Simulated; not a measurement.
A run: TlBiS2 with a change (uniaxial strain ε_xx = −0.60 %); PBE (plane waves to 420 eV, PAW, without spin-orbit coupling).

Input:

Input:
```yaml
crystal:
  lattice:
    - [2.0661202367, 1.200075528, 7.4447328218]
    - [-2.0661202367, 1.200075528, 7.4447328218]
    - [0, -2.400151056, 7.4447328218]
  atoms:
    - { symbol: Tl, position: [0.5, 0.5, 0.5] }
    - { symbol: Bi, position: [0, 0, 0] }
    - { symbol: S, position: [0.2631639497, 0.2631639497, 0.2631639497] }
    - { symbol: S, position: [0.7368360503, 0.7368360503, 0.7368360503] }
basis: { ecutwfc: 420, ecutrho_ratio: 4, xc_grid: 2, fft_grid_basis: typed }
kpoints: { mp_grid: { grid: [9, 9, 9] } }
hamiltonian:
  xc: pbe
  dispersion: none
  pseudopotentials: { kind: paw }
scf: { occupations: { method: fermi_dirac, width: 0.05 }, convergence: { dr2_threshold: 0.0000000004 } }
relax: { f_tol: 0.005, max_steps: 50 }
output: { forces: true, stress: true }
checkpoint: { write: state.ck, write_every: 1000 }
```

Output (explanatory and most iteration lines left out):

```
Relaxation: its limit of steps is 50 (relax.max_steps)
Pseudopotential: Tl, paw, valence charge 13
Pseudopotential: Bi, paw, valence charge 15
Pseudopotential: S, paw, valence charge 6
Crystal: 4 atoms, lattice volume = 110.755 Å³
Basis set: ecut = 420 eV, 2135 PW (Γ), exchange–correlation on 108×108×108 points (8 copies of the dense FFT grid, shifted against one another)
Bands: 24, of which v1, the nominal top of the filled ones, is band 20 counted from 1 (19 counted from 0)
Symmetry: 4 space group operations
Space group: C2/m (ITA 12), of the structure as read, at distance tolerance 4.8e-5 Å
k-points: 205 of 729
Functional: x = pbe(κ = 0.804, μ = 0.2195149727645171), c = pbe(β = 0.06672455060314922)
SCF iter   1: F=—  HF=-25646.531709 eV  |F-HF|=—  |Δ(HF+E_count)|=         —  Δρ=8.70e-4  dr2=1.04e-3  ethr=1.77e-3  ⟨swp⟩=6.4  Hψ=23629  notcnv=0
SCF iter   2: F=—  HF=-25646.529738 eV  |F-HF|=—  |Δ(HF+E_count)|=   1.97e-3  Δρ=4.24e-4  dr2=1.52e-4  ethr=2.60e-6  ⟨swp⟩=2.0  Hψ=10720  notcnv=0
SCF 1 converged in 8 iterations: F = -25646.529867 eV  dr2 = 1.26e-10
relax step   1: F+E_penalty+E_count = -25646.52986741 eV  Δ(F+E_penalty+E_count) = +0.000e0 eV  max|allowed force component| = 2.320e-2 eV/Å  Δτ_max = 0.0000 Å  (8 SCF iters, accepted)
Crystal: 4 atoms, lattice volume = 110.755 Å³
SCF iter   1: F=—  HF=-25646.530046 eV  |F-HF|=—  |Δ(HF+E_count)|=         —  Δρ=1.61e-4  dr2=4.64e-5  ethr=1.10e-7  ⟨swp⟩=2.0  Hψ=16640  notcnv=0
SCF iter   2: F=—  HF=-25646.529972 eV  |F-HF|=—  |Δ(HF+E_count)|=   7.45e-5  Δρ=8.96e-5  dr2=1.27e-5  ethr=1.10e-7  ⟨swp⟩=1.5  Hψ=5052  notcnv=0
SCF 2 converged in 6 iterations: F = -25646.529963 eV  dr2 = 1.46e-10
relax step   2: F+E_penalty+E_count = -25646.52996321 eV  Δ(F+E_penalty+E_count) = -9.580e-5 eV  max|allowed force component| = 1.487e-2 eV/Å  Δτ_max = 0.0073 Å  (6 SCF iters, accepted)
Crystal: 4 atoms, lattice volume = 110.755 Å³
SCF iter   1: F=—  HF=-25646.530076 eV  |F-HF|=—  |Δ(HF+E_count)|=         —  Δρ=5.55e-5  dr2=5.64e-6  ethr=1.39e-7  ⟨swp⟩=2.3  Hψ=11360  notcnv=0
SCF iter   2: F=—  HF=-25646.530009 eV  |F-HF|=—  |Δ(HF+E_count)|=   6.64e-5  Δρ=3.01e-5  dr2=1.44e-6  ethr=1.41e-8  ⟨swp⟩=1.0  Hψ=6560  notcnv=0
SCF 3 converged in 5 iterations: F = -25646.530003 eV  dr2 = 3.65e-10
relax step   3: F+E_penalty+E_count = -25646.53000312 eV  Δ(F+E_penalty+E_count) = -3.990e-5 eV  max|allowed force component| = 1.637e-4 eV/Å  Δτ_max = 0.0025 Å  (5 SCF iters, accepted)
SCF converged after 5 iterations
Free energy (F): -25646.530003 eV
Internal energy: -25646.529987 eV  (E = F + TS)
E sigma→0 (E₀):  -25646.529995 eV
Entropy (-TS):   -0.000016 eV (-0.004 meV/atom)
Fermi energy:    7.650072 eV
--- Forces (eV/Å), atoms counted from 1 ---
  atom   1  Tl     0.00000000     0.00000000     0.00000000
  atom   2  Bi     0.00000000     0.00000000     0.00000000
  atom   3  S      0.00000000    -0.00015532     0.00016365
  atom   4  S      0.00000000     0.00015532    -0.00016365
--- Stress (GPa, compression-positive) ---
        0.470620       0.000000       0.000000
        0.000000       0.139536       0.067652
        0.000000       0.067652       0.180114
  P = ⅓ Tr σ = 0.2634 GPa (2.634 kbar)
--- Relaxed structure (3 steps of the walk, 3 accepted, 0 SCFs on fresh bases) ---
  atoms:
    - { symbol: Tl, position: [0.5, 0.5, 0.5] }
    - { symbol: Bi, position: [0.0, 0.0, 0.0] }
    - { symbol: S, position: [0.2625470683954653, 0.2625470683954653, 0.26391304088085904] }
    - { symbol: S, position: [0.7374529316045347, 0.7374529316045347, 0.736086959119141] }
```

With Bi and Tl present, leaving out spin-orbit coupling can change the band edges. No phonon test of stability was made. The cell was made from TlBiS$_{2}$ (space group R-3m, No. 166) by this change: uniaxial strain ε_xx = −0.60 %.
